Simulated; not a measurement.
The reference is Cd in the hcp (Mg type) structure (space group P6_3/mmc, No. 194; relaxed with 0.1 eV smearing).

```
CELL_PARAMETERS angstrom
      3.02943     0.00000     0.00000
     -1.51472     2.62357     0.00000
      0.00000     0.00000     5.75892
ATOMIC_POSITIONS crystal
  Cd 0.66667 0.33333 0.75000
  Cd 0.33333 0.66667 0.25000
```

Cartesian axes are those of the cell as printed.

Computed with PBE, no spin-orbit coupling.

It is then changed as follows: every lattice vector is shortened by 1.00 %; the atoms relax in the strained cell.

Question: Predict the stress tensor and what it implies for the stiffness.

Answer: Stress of the strained cell less that of the base (GPa, compression positive):
```
    1.6     0.0     0.0
    0.0     1.6     0.0
    0.0     0.0     1.1
```

Then B = −ΔP/(ΔV/V₀) with ΔV/V₀ = -0.0297 gives secant stiffness values (nonlinear terms included at this strain): B (at held cell shape, above the free-shape value) ≈ 49 GPa.

No phonon test of stability was made.
